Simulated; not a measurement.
```
CELL_PARAMETERS angstrom
      0.01980     4.93722     5.02516
      0.03216    -4.91853     5.00662
      5.16333    -4.93435     0.01773
ATOMIC_POSITIONS crystal
  Ta 0.27945 0.96639 0.02951
  Ta 0.78648 0.46798 0.03374
  Ta 0.21691 0.52117 0.97091
  Hf 0.72099 0.02058 0.97358
  Hf 0.74325 0.99632 0.47281
  Ta 0.24516 0.49659 0.47362
  Ta 0.75661 0.49842 0.53227
  Ta 0.23885 0.00460 0.52561
  O  0.39002 0.97003 0.36619
  O  0.90572 0.48011 0.36392
  O  0.20366 0.65245 0.61905
  O  0.72671 0.17505 0.62864
  O  0.52967 0.35526 0.11954
  O  0.04615 0.82946 0.13035
  O  0.09551 0.28380 0.86876
  O  0.58891 0.78169 0.86088
  N  0.84846 0.63111 0.74103
  N  0.33373 0.15669 0.72640
  N  0.90052 0.10339 0.26314
  O  0.40766 0.58207 0.28663
  N  0.13291 0.86183 0.78879
  O  0.59725 0.39944 0.75698
  N  0.62146 0.84916 0.23373
  N  0.13594 0.36840 0.23391
```

Computed with r2SCAN (plane waves to 500 eV, PAW). Spin–orbit coupling is left out; the runs are not spin-polarised. Its k-point mesh 4×4×4, Fermi–Dirac width 0.01 eV.

Problem. Give the composition and order of this alloy cell, and its volume, bond lengths and gap.

Solution. A 24-atom cell of (Hf,Ta)O(O,N) started in the polar orthorhombic (Pca2_1) structure, site fractions Hf 0.250, Ta 0.750, O 0.250, N 0.750, short-range order -0.17 among the nearest mixed sites of the first mixed sublattice (0 is random, a negative value favours unlike neighbours), space group P1 at the end.
```
Quantity                                                                                        Result
--------------------------------------------------------  --------------------------------------------
volume per atom                                                                               10.62 Å³
O–Ta bonds (within 1.22 times the sum of covalent radii)  2.110 Å on average, from 1.937 to 2.276 (25)
N–Ta bonds (within 1.22 times the sum of covalent radii)  2.069 Å on average, from 1.981 to 2.160 (17)
Hf–N bonds (within 1.22 times the sum of covalent radii)   2.205 Å on average, from 2.118 to 2.322 (7)
Hf–O bonds (within 1.22 times the sum of covalent radii)   2.177 Å on average, from 2.063 to 2.267 (7)
r2SCAN gap over the mesh and listed points off it                                              2.76 eV
```
